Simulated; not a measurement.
The (101) surface of rutile TiO2 in its 1x1 cell (cut with top plane 2 Ti, bottom plane 2 Ti), relaxed from an ideal cut (the real face may reconstruct), outermost plane spacing 0.76 Å in the ideal cut (one of several cuts of this face), with 2 Ti a cell over the bulk's ratio, from a spin-polarised start (in the relaxation 4 O–Ti bonds formed; O ended outermost)

Level of theory: PBE (plane waves to 420 eV, PAW).

Slab: 32 atoms, O20Ti12, 12.5 Å thick at the start; k 6x5x1, smearing 0.025 eV, dipole-corrected; all atoms relaxed; held to the start's symmetry, so lower structures may exist; spin-polarised from one start with parallel moments (other orders not tried), ending with about 8.0 μB a cell, a value that depends on the mesh; orders that need a larger cell were not tried, no spin-orbit, no U. The slab shows no gap over 0.04 eV on its mesh.

work function of the top face: 3.18 eV
ionisation potential (bulk valence edge below the top vacuum level): 5.53 eV
energy released by relaxation: 4.24 eV
cost: very roughly 30 core-minutes
